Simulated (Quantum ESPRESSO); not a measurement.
Effort and miss along a sweep of K_POINTS: a (001) slab of Tc (cut from a parent of space group no. 194; 6 atoms in the cell)

```xyz
6
Lattice="2.7366 0.0000 0.0000 -1.3683 2.3699 0.0000 0.0000 0.0000 20.9873" Properties=species:S:1:pos:R:3 pbc="T T T"
Tc    -0.1007     1.5645     4.9036
Tc     1.4023     0.7602     7.1267
Tc    -0.1101     1.5995     9.5454
Tc     1.3854     0.7452    11.4981
Tc     0.1110     1.6239    13.7894
Tc     1.4169     0.8166    16.0987
```

Level of theory: PBE, SSSP 1.1.2 efficiency (PBE) pseudopotentials (plane waves; Quantum ESPRESSO 7.5).

Base settings: ecutwfc = 60 Ry; occupations = smearing; smearing = methfessel-paxton; degauss = 0.0099958 Ry; mixing_mode = local-TF; potentials = {Tc: Tc_ONCV_PBE-1.0.oncvpsp.upf}; K_POINTS = automatic 7 7 1 0 0 0; conv_thr = 1e-11 Ry; mixing_beta = 0.2.

Misses are taken against the tightest run, automatic 8 8 1 0 0 0, which need not be fully converged itself. The energy is the free energy per atom.

The count of work is k-points × plane waves × bands × iterations; it is no time, and leaves out set-up, grids and terms that scale otherwise. Core times come from one kind of shared machine and are given to one figure; runs under 30 s give none.

The starting cell comes from a database of computed structures (which also holds hypothetical and non-ambient phases and stackings), without a prior relaxation at this level. The slab is cut from that crystal, and its faces are unrelaxed. Its atoms were displaced at random. Spin polarisation is off. In the base run, forces exceed 1 eV/Å.

| K_POINTS | energy less reference (meV/atom) | largest difference in the force on any atom (eV/Å) | count of work / reference | core time / reference (rough) |
|---|---|---|---|---|
| automatic 1 1 1 0 0 0 | 389.71 | 15.693 | 0.053 | 0.09 |
| automatic 3 3 1 0 0 0 | 350.93 | 0.669 | 0.16 | 0.2 |
| automatic 4 4 1 0 0 0 | -12.43 | 0.483 | 0.30 | 0.3 |
| automatic 5 5 1 0 0 0 | -15.58 | 0.224 | 0.36 | 0.4 |
| automatic 6 6 1 0 0 0 | 21.65 | 0.444 | 0.53 | 0.6 |
| automatic 7 7 1 0 0 0 | -19.39 | 0.119 | 0.71 | 0.7 |
| automatic 8 8 1 0 0 0 | 0.00 | 0.000 | 1.0 | 1 |

The last two settings still differ by 19 meV/atom, so the table cannot show that the reference is converged.

Smallest miss in the energy for at most 0.2 times the reference's count of work: automatic 3 3 1 0 0 0, with a miss of 350 meV/atom at a count of 0.16.

The step from automatic 3 3 1 0 0 0 to automatic 7 7 1 0 0 0: it takes the miss in the energy from 350 to 19 meV/atom, for 4.6 times the count of work and roughly 4 times the time.
